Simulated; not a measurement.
## S on the 1x1 (10-10) surface of wurtzite ZnO (cut with top plane O + Zn), one in a 1x1 cell, started at the site 'hollow O'

Host crystal: wurtzite ZnO, with a band gap (PBE, scalar-relativistic without spin-orbit coupling).

Calculation: PBE (plane waves to 420 eV, PAW).

Set-up: 17 atoms, 9.4 Å thick at the start under the adsorbate (thin: gaps and levels are the slab's own); mesh 6x4x1; 0.01 eV smearing; dipole correction on; 8 atoms held, the rest relaxed; no symmetry held; spin-polarised, ending with about 0.1 μB a cell (so small a moment in a metallic slab hangs on the coarse k-mesh and is no sign of magnetism); orders that need a larger cell were not tried, no spin-orbit, no U, no dispersion correction. At the end it is bonded to O + Zn. In PBE it is, or lies within 0.03 eV of, the lowest of the starts that converged.

```json
{
 "energy of the end state, in which the adsorbate paired with a surface O atom, against ⅛ S8(g)": "79 kJ/mol",
 "gap_of_the_slab": "none (the number of filled bands differs between k-points, so the slab is metallic in PBE)",
 "highest_filled_level_below_the_top_vacuum_level": "4.62 eV",
 "change_of_the_step_from_the_bottom_to_the_top_vacuum_level_against_the_clean_slab": "0.16 eV",
 "energy_released_by_relaxation": "1.17 eV",
 "height of the binding atom over the mean of the host atoms within 0.3 Å of the top one": "1.335 Å",
 "largest_move_of_a_host_atom": "0.70 Å",
 "note": "in the relaxation the adsorbate left its starting site by 0.6 Å",
 "cost": "around 14 core-minutes (rough)"
}
```

A negative adsorption energy means that the adsorbate is more stable on the surface than in its reference.
